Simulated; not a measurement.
A structure of TiO2-1T on TiO2-1T (facing O atop O, which symmetry holds and which is mostly a maximum against sliding) off equilibrium:

```yaml
crystal:
  lattice:
    - [2.97700, 0.00000, 0.00000]
    - [-1.48850, 2.57816, 0.00000]
    - [0.00000, 0.00000, 25.72600]
  atoms:
    - { symbol: O, position: [0.66667, 0.33333, 0.34984] }
    - { symbol: Ti, position: [0.00000, 0.00000, 0.39480] }
    - { symbol: O, position: [0.33333, 0.66667, 0.43976] }
    - { symbol: O, position: [0.33333, 0.66667, 0.56026] }
    - { symbol: Ti, position: [0.00000, 0.00000, 0.60522] }
    - { symbol: O, position: [0.66667, 0.33333, 0.65017] }
```

All values below come from PBE+D3(BJ) (plane waves to 420 eV, PAW). Spin–orbit coupling is left out; the runs are not spin-polarised. Its k-point mesh 12×12×1, Fermi–Dirac width 0.01 eV. A dipole correction is on.

### Question
What forces act on the atoms (eV/Å, in the order given)?

### Answer
| atom | Fx | Fy | Fz |
|---|---|---|---|
| O1 | 0.000 | 0.000 | 3.211 |
| Ti2 | 0.000 | 0.000 | 0.046 |
| O3 | 0.000 | 0.000 | -3.210 |
| O4 | 0.000 | 0.000 | 3.209 |
| Ti5 | 0.000 | 0.000 | -0.046 |
| O6 | 0.000 | 0.000 | -3.211 |
